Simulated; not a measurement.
# (W,Ta): Ta3W

A 16-atom cell of (W,Ta) started in the body-centred cubic structure, site fractions W 0.250, Ta 0.750, short-range order 0.00 in the first shell of the mixed sites (0 is random, a negative value favours unlike neighbours), space group P1 at the end.

Level of theory: PBE (plane waves to 420 eV, PAW). No spin–orbit coupling; the runs are not spin-polarised; with elements this heavy it can move edges by tenths of an eV. Its k-point mesh 5×6×5, Fermi–Dirac width 0.05 eV.

volume per atom: 17.64 Å³
Distances below take the first and second neighbour shells of the body-centred cubic lattice together, so the averages also depend on how many pairs of each kind lie in each shell.
Ta–Ta pairs: 3.030 Å on average, from 2.812 to 3.342 (62)
Ta–W pairs: 3.036 Å on average, from 2.787 to 3.334 (44)
W–W pairs: 2.965 Å on average, from 2.784 to 3.279 (6)
structure after relaxation: still body-centred cubic, with the atoms slightly off the ideal sites

```xyz
16
Lattice="1.6273 -4.9333 -4.9166 4.9257 1.6474 4.9283 -4.9108 -4.9269 1.6228" Properties=species:S:1:pos:R:3 pbc="T T T"
W     -1.6571    -8.1733    -1.6418
Ta    -0.0093    -6.5942    -3.2780
W     -3.2687    -6.5861    -0.0195
Ta    -1.6457    -4.9711    -1.6211
W      0.0097    -6.5702    -0.0018
Ta     1.6266    -4.9456    -1.6553
Ta    -1.6579    -4.9422     1.6129
Ta     0.0372    -3.2780    -0.0036
W      1.6444    -4.9605     1.6307
Ta     3.2593    -3.2623    -0.0012
Ta     0.0039     0.0089    -0.0243
Ta     0.0345    -3.3110     3.2896
Ta     1.6401    -1.6407     1.6555
Ta     4.9384    -1.6075     1.6573
Ta     1.6482    -1.6050     4.9298
Ta     3.2501     0.0183     3.2657
```
